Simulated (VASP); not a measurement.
Lattice constant a of zinc-blende II-VI compounds: LDA against PBE

VASP (plane waves, PAW); cells keep the symmetry of their structure type. Static lattice, each level at its own minimum.

Here x stands for PBE a and y for LDA less PBE.

```
solid  PBE a (Å)  LDA less PBE (Å)  cut-off (eV)
-----  ---------  ----------------  ------------
BeS        4.877            -0.079           520
ZnS        5.448            -0.146           520
BeTe       5.668            -0.106           520
ZnSe       5.740            -0.162           520
CdS        5.938            -0.165           520
HgS        6.003            -0.172           520
HgSe       6.271            -0.189           520
CdTe       6.625            -0.203           520
HgTe       6.656                 ?           520
```

### Question
Using a straight line, estimate the missing y at x = 6.656 from the other rows, showing the fit.

### Answer
With u = x - 5.8, the rows have u = -0.9230, -0.3520, -0.1320, -0.0600, 0.1380, 0.2030, 0.4710, 0.8250. Means: u 0.021250, y -0.1527. About the means, the sum of products is -0.14019 and the sum of squares of u is 1.9560; the slope is their ratio. Least squares gives y = -0.1512 - 0.07167·u. Residuals (row less fit): 0.0060, -0.0200, 0.0357, -0.0151, -0.0039, -0.0063, -0.0040, 0.0073; standard error 0.0186 (degrees of freedom: 6). The slope is -0.0717 with a standard error of 0.013. At the withheld row, u = 0.8560, so y = -0.1512 - 0.07167 × 0.8560 = -0.2125 Å. The calculation gives -0.207 Å, 0.0055 Å above the prediction (4.3 % of the range of y in the table). The row lies outside the fitted rows, so this is an extrapolation. From the scatter of the fitted rows alone, a prediction at this place has a standard error of 0.0226 Å, so the miss is 0.2 times that.

CdS is here a metastable form; wurtzite is the usual one. HgS is here metacinnabar; cinnabar is the stable form. The rows are a random draw from the solids of this series computed here; series whose standard error about the line passes 12 to 30 % of the range of y, or with no trend, aren't shown in this form.
